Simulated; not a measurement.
We consider WBr₆ (R-3, No. 148; cell taken from a computed entry), described by LDA (PAW).

Settings: plane-wave cutoff 500 eV, 8×8×8 k mesh, gaussian smearing 0.02 eV, no spin polarisation, scalar-relativistic PAW data made under PBE.

Computed at the level's own relaxed cell.

**Question.** What does this level give for the equilibrium volume per atom, lattice constant a, c axis length and band gap?

**Answer.** 
- equilibrium volume per atom: 26.52 Å³/atom
- lattice constant a: 6.186 Å
- c axis length: 16.807 Å
- band gap: 0.47 eV (on the SCF k mesh)

Note: the relaxation could not lower the start's symmetry, so the cell can be a saddle point above a distorted one.

Spin–orbit coupling is not included.

Computed values are for the static lattice.

It cost very roughly 5 core-minutes of CPU time.

The program is an electronic-structure code.
